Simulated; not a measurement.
# MgS: uniaxial strain ε_zz = +3.00 %

Take MgS in the rock salt structure (space group Fm-3m, No. 225; a = 5.2297 Å) as the base. Axes: x, y, z lie along the cube axes.

Modification: the cell is stretched by 3.00 % along z with no lateral relaxation; the atoms relax in the strained cell.

Level of theory: PBE, PAW, cutoff 420 eV, scalar-relativistic without spin-orbit coupling. k-mesh 11×11×11 (Γ-centred); smearing 0.05 eV (Fermi–Dirac).

```csv
quantity,base,changed,shift
volume per atom,17.88 Å³,18.42 Å³,+0.54 Å³
space group,Fm-3m (No. 225),I4/mmm (No. 139),–
shortest interatomic distance,261.5 pm,261.5 pm,0.0 pm
energy relative to the base (free energy F),0 meV/atom,+6.2 meV/atom,+6.2 meV/atom
"pressure (mean of the normal stresses, compression positive)",0.00 GPa,-1.93 GPa,-1.937 GPa
band gap,2.76 eV,2.57 eV,-0.183 eV
gap character,–,"indirect, Γ → X",–
smallest direct gap,3.60 eV,3.30 eV,-0.30 eV
electron mass,"0.52 mₑ along k, 0.29 mₑ across (at X)","0.50 mₑ along k, 0.30 mₑ across (at X)",–
hole mass,–,"0.23 mₑ along z, 1.0 mₑ across (at Γ)",–
"valence-band top at Γ (three highest levels, from the VBM)","0.00, 0.00, 0.00 eV","0.00, -0.12, -0.12 eV",–
"valley order (the lowest conduction-band minima on the path, energy above the VBM, named in the base's zone)",X along ⟨100⟩ 2.76 eV; Γ 3.60 eV,X along [100] 2.57 eV; X along [001] 2.72 eV; Γ 3.30 eV,–
"stress (xx, yy, zz, yz, xz, xy; compression positive)",–,"(-1.17, -1.17, -3.47, 0.00, 0.00, 0.00) GPa",–
```

Final structure:

```yaml
crystal:
  lattice:
    - [0.00000, 2.61484, 2.69329]
    - [2.61484, 0.00000, 2.69329]
    - [2.61484, 2.61484, 0.00000]
  atoms:
    - { symbol: Mg, position: [0.00000, 0.00000, 0.00000] }
    - { symbol: S, position: [0.50000, 0.50000, 0.50000] }
```

Effective masses come from finite differences of ±0.01 Å⁻¹. Along k means along the line from Γ to the band edge. Whether these cells are dynamically stable was not tested. Labels are those of the standard path for the cell's own space group.
